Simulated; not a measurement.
Start from Hf in the hcp (Mg type) structure (space group P6_3/mmc, No. 194; a = 3.204 Å, c = 5.073 Å; relaxed with 0.1 eV smearing). Axes: x lies along a and z along c of the hexagonal cell.

All numbers come from an electronic-structure code, PBE, PAW, cutoff 420 eV, scalar-relativistic without spin-orbit coupling.

For the base:

```
Quantity                        Result
-----------------------------  -------
Shortest interatomic distance  3.139 Å
```

Perturbation: uniaxial stress, 5 GPa compression along x; all other stress components relax to zero.

Question: Estimate the effect on the strain response and shortest interatomic distance.

Answer: The strain response (xx, yy, zz) comes out as (−3.24, +1.04, +0.72) %; the shortest interatomic distance falls by 0.039 Å (3.139 Å → 3.100 Å).

Beyond what the load breaks, stability against distortions was not tested. All final runs are without spin polarisation.
